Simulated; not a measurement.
# What Mg vacancy, symmetric start does to Mg

Take a 16-atom supercell of Mg in the hcp (Mg type) structure (space group P6_3/mmc, No. 194; a = 3.1862 Å, c = 5.2235 Å) at its relaxed geometry as the base.

Modification: one Mg atom is removed, atoms relaxed at fixed cell.

Calculations: PBE/PAW, without spin-orbit coupling, earlier PAW set. Settings: 6×6×6 k-points, 0.05 eV Fermi–Dirac smearing.

```csv
quantity,base,changed,shift
pressure,0.0 GPa,-0.6 GPa,-0.6 GPa
largest displacement of a host atom from its site in the perfect cell,–,0.02 Å,–
```

In so small a cell the defect repeats every few ångströms: this is an ordered compound, not a dilute defect. The defect started on the symmetric site and kept its symmetry, so it may sit on a saddle. The defect cell is not spin-polarised.
